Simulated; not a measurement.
Band offsets of ZnO less GaN at a (10-10) junction, both in the wurtzite type on the lattice of GaN, plain interfaces, from a 4/4 superlattice relaxed at PBE. Every level ran on that geometry; hybrids on coarser meshes.

Methods: PBE (plane waves to 420 eV, PAW); r2SCAN (plane waves to 500 eV, PAW); HSE06 (plane waves to 420 eV, PAW); HSE06 with spin-orbit coupling (plane waves to 420 eV, PAW). Geometries and values that name no level are of the first. Values not marked SOC have no spin–orbit coupling; PBE gaps are too small against experiment. Its k-point mesh 7×5×1, Fermi–Dirac width 0.01 eV. HSE06 ran on meshes of its own (6×4×4, 5×3×1, 5×3×3); its edges and gaps are taken over the mesh and over extra points off it, mostly where PBE has its edges.

| level | valence offset (eV) | conduction offset (eV) | alignment |
|---|---|---|---|
| PBE | -0.35 | -1.33 | type II |
| r2SCAN | -0.44 | -1.40 | type II |
| HSE06 edges, PBE line-up | (withheld) | (withheld) | (withheld) |
| HSE06 | (withheld) | (withheld) | – |
| HSE06+SOC | (withheld) | (withheld) | (withheld) |

Task: What belongs in the gaps?

Result: 
- HSE06 edges, PBE line-up, valence offset (eV): -0.81
- HSE06 edges, PBE line-up, conduction offset (eV): -1.32
- HSE06 edges, PBE line-up, alignment: type II
- HSE06, valence offset (eV): -0.87
- HSE06, conduction offset (eV): -1.38
- HSE06+SOC, valence offset (eV): -0.87
- HSE06+SOC, conduction offset (eV): -1.38
- HSE06+SOC, alignment: type II

Against the last row, PBE's valence offset differs by +0.52 eV and its conduction offset by +0.05 eV (PBE less that row).
